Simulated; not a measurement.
Take Ir in the fcc (Cu type) structure (space group Fm-3m, No. 225; a = 3.872 Å; relaxed with 0.1 eV smearing) as the base. Axes: x, y, z lie along the cube axes.

All numbers come from PBE, PAW, 420 eV (no SOC).

Strains are applied to the cell and any free atomic positions relax; under biaxial strain the out-of-plane vector relaxes too.

One change was made to it. Results:

| quantity | base | after |
|---|---|---|
| pressure (mean of the normal stresses, compression positive) | 0.0 GPa | -9.2 GPa |
| energy relative to the base (free energy F) | 0 meV/atom | +33 meV/atom |
| shortest interatomic distance | 2.738 Å | 2.746 Å |

Q: Which of these changes matches the shifts?
(A) biaxial strain +2.00 %, plane normal [001], relaxed out of plane
(B) biaxial strain +1.50 %, plane normal [001], relaxed out of plane
(C) biaxial strain +2.50 %, plane normal [001], relaxed out of plane

A: C, biaxial strain +2.50 %, plane normal [001], relaxed out of plane. For comparison, the energy relative to the base in the other runs: biaxial strain +2.00 %, plane normal [001], relaxed out of plane gives +21 meV/atom; biaxial strain +1.50 %, plane normal [001], relaxed out of plane gives +12 meV/atom.

Whether these cells are dynamically stable was not tested. The final runs are not spin-polarised.
